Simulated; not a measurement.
Consider BeO in the wurtzite structure (space group P6_3mc, No. 186; a = 2.712 Å, c = 4.405 Å).

(Cell as relaxed with PBE.)

Levels (PAW): PBE (420 eV, no spin-orbit coupling); r2SCAN (500 eV, no spin-orbit coupling).

Each level relaxes its own structure.

| base | PBE | r2SCAN |
|---|---|---|
| volume per atom | 7.01 Å³ | 6.85 Å³ |
| lattice parameter a | 2.712 Å | 2.690 Å |
| band gap | 7.45 eV | 8.55 eV |

Now apply this change: a hydrostatic pressure of 10 GPa.

```csv
quantity,PBE,r2SCAN
shortest interatomic distance,1.632 Å,1.620 Å
c/a ratio,1.624,1.624
```

PBE's shortest interatomic distance lies 0.0112 Å above r2SCAN's (0.7 %); the two agree on the c/a ratio. Neither level is exact; r2SCAN is the comparison here, not a measurement.

Load acts through the strain it causes; cell and atoms are relaxed under it. Stability against distortions was not tested. Competing high-pressure phases were not computed.
